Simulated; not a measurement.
Consider the energy of the reaction as written. Reaction: 1/4 cell B + 3/8 N2 (gas) → cell A. A negative value means that the right-hand side lies lower.

Cell A: a slab of Ru (hcp, P6₃/mmc) cut along (0001), 6 atoms, hexagonal cell of 2.72 Å (6.4 Å²), symmetry P3m1, 9.9 Å thick under 16 Å of vacuum, in-plane vectors held at the crystal's; planes from bottom to top: Ru × 5 | N, its two faces unlike (dipole correction applied); added, foreign or displaced atoms, above the top plane: N bound to 3 Ru at 1.96 Å; spin state with PBE: run without spin, k-point mesh 20×20×1.
```
CELL_PARAMETERS angstrom
      2.72194     0.00000     0.00000
      1.36097     2.35727     0.00000
      0.00000     0.00000    26.10547
ATOMIC_POSITIONS crystal
  Ru 0.00000 0.00000 0.30945
  Ru 0.66667 0.66667 0.38893
  Ru 0.00000 0.00000 0.47099
  Ru 0.66667 0.66667 0.55179
  Ru 0.00000 0.00000 0.64315
  N  0.33333 0.33333 0.68797
```

Cell B: a slab of Ru (hcp, P6₃/mmc) cut along (0001), 21 atoms, hexagonal cell of 5.44 Å (25.7 Å²), symmetry P3m1, 9.5 Å thick under 17 Å of vacuum, in-plane vectors held at the crystal's; planes from bottom to top: Ru4 × 5 | N, its two faces unlike (dipole correction applied); added, foreign or displaced atoms, above the top plane: N bound to 3 Ru at 1.93 Å; spin state with PBE: run without spin, k-point mesh 10×10×1.
```
Ru20N
1.0
    5.44387     0.00000     0.00000
    2.72194     4.71453     0.00000
    0.00000     0.00000    26.10547
Ru N
20 1
Direct
  0.99934   0.99934   0.31043
  0.50133   0.99934   0.31043
  0.99934   0.50133   0.31043
  0.50000   0.50000   0.31060
  0.83428   0.33286   0.38977
  0.33286   0.33286   0.38977
  0.83333   0.83333   0.38919
  0.33286   0.83428   0.38977
  0.00031   0.00031   0.47199
  0.49938   0.00031   0.47199
  0.00031   0.49938   0.47199
  0.50000   0.50000   0.47219
  0.83371   0.33314   0.55505
  0.33314   0.33314   0.55505
  0.83333   0.83333   0.55288
  0.33314   0.83371   0.55505
  0.99094   0.99094   0.63747
  0.51811   0.99094   0.63747
  0.99094   0.51811   0.63747
  0.50000   0.50000   0.63396
  0.16667   0.16667   0.67554
```

Reference: an isolated N2 molecule (singlet) in a box of 11 × 11 × 13 Å.

Plane-wave PAW calculations with the program, its default PAW set, cutoff 420 eV, 500 eV for r2SCAN. The structures are at rest with PBE, within the held lattices; other levels are single points on them. Neutral cells; Fermi-Dirac smearing of at most 0.10 eV in the solids, energies taken to zero width. The lattices are those relaxed with PBE, so at other levels the solids can be strained, which adds to the spread. Larger cells are relaxed from a start prepared with the learned potential CHGNet till forces fall under 0.03 eV/Å, which some starts already meet. A dispersion term (D3(BJ), or D4 for r2SCAN) was computed beside these levels and is taken off wherever the name lacks it. Static lattices, no vibrational contributions. Cells are local rest points, mostly with their start's symmetry. The d electrons get no Hubbard U. No correction for cell size. In both cells N sits in the fcc hollow, not in the hcp hollow, which N prefers on Ru(0001), so the value holds for fcc sites only. Cell A has symmetry P3m1 and got no random move, so less symmetric positions, which may lie lower, weren't tried. Cell B has symmetry P3m1 and got no random move, so less symmetric positions, which may lie lower, weren't tried.

Q: What is the computed value (r2SCAN)?

A: 0.62 eV, for 1/4 cell B + 3/8 N2 (gas) → cell A.

Q: What do the other levels give, and how wide is the spread?

A: 
| Level | value (eV) | less r2SCAN |
|---|---|---|
| PBE | 0.66 | 0.04 |

The levels span only 0.04 eV, too little to tell them apart.
